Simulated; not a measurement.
The reference is SiS$_{2}$ (space group Ibam, No. 72; a = 6.3657 Å, b = 11.1269 Å, c = 5.5927 Å; made of chains).

Computed with PBE (PAW; 420 eV plane waves; no spin-orbit coupling).

Before the change:

* **Volume per atom**: 33.01 Å³
* **Band gap**: 3.10 eV
* **Gap character**: indirect, from a point on the line Σ₀–Γ → G₀–X (25 % along)

It is then changed as follows: cell and atoms relaxed at a pressure of 22.5 GPa.

Task: What does the calculation give for the volume per atom, band gap and gap character after the change?

Result: The volume per atom decreases by 16.98 Å³ to 16.03 Å³; the band gap shrinks by 1.832 eV, from 3.10 eV to 1.26 eV; the gap character goes from indirect, a point on the line Σ₀–Γ → G₀–X (25 % along) to direct at Γ.

At 22.5 GPa, the axis ratios lie over 15 % from the base's, so the cell there is far from its starting form. Load acts through the strain it causes; cell and atoms are relaxed under it. No phonon test of stability was made. Competing high-pressure phases were not computed. No dispersion term is included, though the crystal is made of layers, chains or molecules, so its spacings can come out too wide.
